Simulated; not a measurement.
The parent structure is BeO in the wurtzite structure (space group P6_3mc, No. 186; a = 2.690 Å, c = 4.370 Å). Axes: x lies along a and z along c of the hexagonal cell.

It is then changed as follows: the symmetric strain tensor [0.0237 0.0025 0.0154; 0.0025 0.0019 0.0053; 0.0154 0.0053 -0.0020]; the atoms relax in the strained cell.

The values are results of r2SCAN, no SOC, not measurements.

Question: Give the band edges at the high-symmetry points of the new zone, measured from its valence-band maximum.

Answer: 
```
point  valence edge (eV)  conduction edge (eV)
-----  -----------------  --------------------
Γ                   0.00                  8.19
X                  -0.98                 10.66
Y                  -0.57                 10.46
Z                  -0.93                 10.68
R₂                 -1.70                  9.69
T₂                 -1.58                  9.67
U₂                 -1.14                 10.51
V₂                 -1.63                  9.71
```

The gap is 8.19 eV, direct at Γ.

No phonon test of stability was made. Labels are those of the standard path for the cell's own space group.
